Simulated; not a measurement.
A structure of (CaO)12/(CdO)2 rock salt (001) superlattice on CdO off equilibrium:

```
CELL_PARAMETERS angstrom
      3.37113     0.00000     0.00000
      0.00000     3.37113     0.00000
      0.00000     0.00000    33.98778
ATOMIC_POSITIONS crystal
  Ca 0.00000 0.00000 0.00000
  O  0.50000 0.50000 0.00000
  Ca 0.50000 0.50000 0.07164
  O  0.00000 0.00000 0.07164
  Ca 0.00000 0.00000 0.14328
  O  0.50000 0.50000 0.14328
  Ca 0.50000 0.50000 0.21493
  O  0.00000 0.00000 0.21493
  Ca 0.00000 0.00000 0.28657
  O  0.50000 0.50000 0.28657
  Ca 0.50000 0.50000 0.35821
  O  0.00000 0.00000 0.35821
  Ca 0.00000 0.00000 0.42985
  O  0.50000 0.50000 0.42985
  Ca 0.50000 0.50000 0.50150
  O  0.00000 0.00000 0.50150
  Ca 0.00000 0.00000 0.57314
  O  0.50000 0.50000 0.57314
  Ca 0.50000 0.50000 0.64478
  O  0.00000 0.00000 0.64478
  Ca 0.00000 0.00000 0.71642
  O  0.50000 0.50000 0.71642
  Ca 0.50000 0.50000 0.78807
  O  0.00000 0.00000 0.78807
  Cd 0.00000 0.00000 0.85896
  O  0.50000 0.50000 0.85896
  Cd 0.50000 0.50000 0.92911
  O  0.00000 0.00000 0.92911
```

Level of theory: PBE (plane waves to 420 eV, PAW). Spin–orbit coupling is left out. Its k-point mesh 9×9×1, Fermi–Dirac width 0.01 eV.

Task: What forces act on the atoms (eV/Å, in the order given), and what is the pressure?

Result: 
| atom | Fx | Fy | Fz |
|---|---|---|---|
| Ca1 | 0.000 | 0.000 | -0.461 |
| O2 | 0.000 | 0.000 | 0.418 |
| Ca3 | 0.000 | 0.000 | -0.021 |
| O4 | 0.000 | 0.000 | 0.032 |
| Ca5 | 0.000 | 0.000 | -0.005 |
| O6 | 0.000 | 0.000 | -0.002 |
| Ca7 | 0.000 | 0.000 | 0.000 |
| O8 | 0.000 | 0.000 | 0.001 |
| Ca9 | 0.000 | 0.000 | 0.000 |
| O10 | 0.000 | 0.000 | 0.000 |
| Ca11 | 0.000 | 0.000 | 0.000 |
| O12 | 0.000 | 0.000 | 0.000 |
| Ca13 | 0.000 | 0.000 | 0.000 |
| O14 | 0.000 | 0.000 | 0.000 |
| Ca15 | 0.000 | 0.000 | 0.000 |
| O16 | 0.000 | 0.000 | 0.000 |
| Ca17 | 0.000 | 0.000 | 0.000 |
| O18 | 0.000 | 0.000 | -0.001 |
| Ca19 | 0.000 | 0.000 | 0.005 |
| O20 | 0.000 | 0.000 | 0.002 |
| Ca21 | 0.000 | 0.000 | 0.021 |
| O22 | 0.000 | 0.000 | -0.032 |
| Ca23 | 0.000 | 0.000 | 0.461 |
| O24 | 0.000 | 0.000 | -0.418 |
| Cd25 | 0.000 | 0.000 | 0.114 |
| O26 | 0.000 | 0.000 | -0.034 |
| Cd27 | 0.000 | 0.000 | -0.114 |
| O28 | 0.000 | 0.000 | 0.034 |

Pressure: 1.78 GPa.
